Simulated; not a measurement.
Input:

```yaml
crystal:
  lattice:
    - [0.00000, 2.08575, 2.08575]
    - [2.08575, 0.00000, 2.08575]
    - [2.08575, 2.08575, 0.00000]
  atoms:
    - { symbol: Ti, position: [0.00000, 0.00000, 0.00000] }
    - { symbol: N, position: [0.50000, 0.50000, 0.50000] }
```

Level of theory: LDA, DFPT electron-phonon coupling, linearised Boltzmann equation (plane waves, PAW, scalar-relativistic). Condition of this run: functional LDA. Geometry: relaxed with this functional, without spin-orbit coupling.

Problem. Predict λ, the logarithmic mean phonon energy and the superconducting Tc for μ* = 0.13 referred to 45 meV.

Solution. λ = 0.64, ħω_log = 37 meV, Tc 8.6 K from the anisotropic Eliashberg equations. μ* is a chosen number, and Tc is 14.6 K at 0.08 and 5.9 K at 0.16.

A metal at this level (no band gap). The phonons are harmonic. Spin-orbit coupling is left out. For metals of groups 4 to 10, Tc at these values of μ* can lie well above the measured one. Halving the electron mesh (36x36x36) moves the coupling by up to 2 %, Tc by up to 5 %. Smearing 0.20 eV; phonons on a 6x6x6 q mesh, which this run doesn't test.
